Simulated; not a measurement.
Antifluorite Na₂S

The numbers are results of PBEsol (PAW), not measurements.

Numerical settings: plane-wave cutoff 520 eV, 12×12×12 k mesh, perturbation theory, force constants from a 4×4×4 q mesh, scalar-relativistic PAW data made under PBE.

Cell: relaxed at this level.

```yaml
zero_point_energy: 0.032 eV/atom
```

It cost very roughly 18 core-minutes of CPU time.
